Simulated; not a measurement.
Given:

End structure of H on the 1x1 (0001) surface of WC-type WN (cut with top plane W), one in a 1x1 cell, started at the site 'bridge W-W (span 2.9 Å)':

```yaml
crystal:
  lattice:
    - [2.86804, 0.00000, 0.00000]
    - [-1.43402, 2.48380, 0.00000]
    - [0.00000, 0.00000, 28.00000]
  atoms:
    - { symbol: W, position: [0.00000, 0.00000, 0.34691] }
    - { symbol: N, position: [0.33333, 0.66667, 0.39734] }
    - { symbol: W, position: [0.00000, 0.00000, 0.44825] }
    - { symbol: N, position: [0.33706, 0.66853, 0.50005] }
    - { symbol: W, position: [0.00609, 0.00304, 0.55161] }
    - { symbol: N, position: [0.34097, 0.67049, 0.60207] }
    - { symbol: W, position: [0.00873, 0.00436, 0.65243] }
    - { symbol: H, position: [0.67643, 0.33821, 0.69280] }
```

Slab: 8 atoms, 8.6 Å thick at the start under the adsorbate (thin: gaps and levels are the slab's own); k 12x12x1, smearing 0.1 eV, dipole-corrected; 3 atoms held, the rest relaxed; held to the start's symmetry, so lower structures may exist; no spin, no spin-orbit, no U, no dispersion correction. At the end it is bonded to W. In PBE it is, or lies within 0.03 eV of, the lowest of the starts that converged.

A negative adsorption energy means that the adsorbate is more stable on the surface than in its reference.

Problem. Estimate the change of the work function that PBE returns for this input.

Solution. -0.75 eV

Problem. What is the computed work function of the top face (PBE)?

Solution. 4.43 eV

Problem. What is the computed adsorption energy against ½ H2(g) (PBE)?

Solution. -0.83 eV
